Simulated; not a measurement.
Functionals compared on the (21-30) surface of hexagonal (lonsdaleite) Ge in its 1x1 cell, outermost plane spacing 0.44 Å in the ideal cut, in the program (plane waves, PAW). The structure was relaxed with PBE; the other rows are single points on it, each with its references at the same level. Cutoff 420 eV (500 eV for r2SCAN).

Model: 36-atom slab, 11.1 Å thick at the start, 4x3x1 mesh, Fermi-Dirac 0.025 eV, dipole correction, all atoms relaxed; start symmetry kept, larger cells not searched; no spin (no spin-polarised run to compare, though such a face may carry moments), no spin-orbit, no U. The slab shows no gap over 0.04 eV on its mesh. These notes are the PBE run's.

| functional | surface energy (J/m²) | rough cost of the single point |
|---|---|---|
| PBE | 1.00 | – |
| LDA | 1.15 | about 9 core-minutes (a rough figure) |
| PBEsol | 1.10 | about 9 core-minutes (a rough figure) |
| RPBE | 0.92 | about 9 core-minutes (a rough figure) |
| r2SCAN | 1.16 | around 17 core-minutes (rough) |

The program is a quantum-chemistry and plane-wave code.
